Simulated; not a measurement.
Phonon-limited resistivity of Nb3Au (Cmmm) against temperature in μΩ·cm, PBEsol, DFPT electron-phonon coupling, linearised Boltzmann equation run with an electronic-structure code, harmonic crystal at a fixed cell. x, y and z are the axes of this cell:
```
AuNb3
1.0
    1.70901    -2.17701     0.00000
    1.70901     2.17701     0.00000
    0.00000     0.00000     9.26723
Nb Au
3 1
Cartesian
  1.70901   0.00000   6.96506
  1.70901   0.00000   2.30218
  0.00000   0.00000   4.63362
  0.00000   0.00000   0.00000
```

```csv
T,ρ (x),ρ (y),ρ (z)
50 K,0.53,0.57,1.13
77 K,1.62,1.84,3.2
100 K,2.8,3.2,5.3
150 K,5.3,…,10.1
200 K,7.8,…,14.6
250 K,10.1,12.0,19.0
273 K,11.2,13.3,21
300 K,12.4,14.8,23
350 K,14.7,17.5,28
400 K,17.0,20,32
500 K,22,26,40
600 K,26,31,49
800 K,36,42,67
```

Q: What belongs in the gaps?

A: 
- 150 K, ρ (y): 6.3
- 200 K, ρ (y): 9.2

A metal at this level (no band gap). Only scattering by harmonic phonons is included (no impurities, grain boundaries, electron-electron scattering or thermal expansion). Spin-orbit coupling is left out, which matters with elements this heavy. Halving the electron mesh (32x32x12) moves the resistivity by up to 7 %. Smearing 0.20 eV; phonons on a 5x5x2 q mesh, which this run doesn't test and which matters most at low temperature.

Computed structure with no diffraction record at hand here (it may be known, metastable or hypothetical): Nb3Au (Cmmm).
